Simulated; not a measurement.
L1₂ (Cu3Au-type) Pt3Co was calculated with PBE0 (plane waves, PAW).

Settings: plane-wave cutoff 460 eV, 8×8×8 k mesh, Fermi–Dirac smearing 0.05 eV, spin-polarised with parallel moments, scalar-relativistic PAW data made under PBE.

Properties against volume:

| V (Å³/atom) | P (GPa) | moment (μB per cell of 4 atoms) |
|---|---|---|
| 13.849 | 14.74 | 3.15 |
| 14.119 | 9.11 | 3.21 |
| 14.578 | 0.74 | 3.22 |
| 14.943 | -4.74 | 3.24 |
| 15.307 | -8.89 | 3.50 |
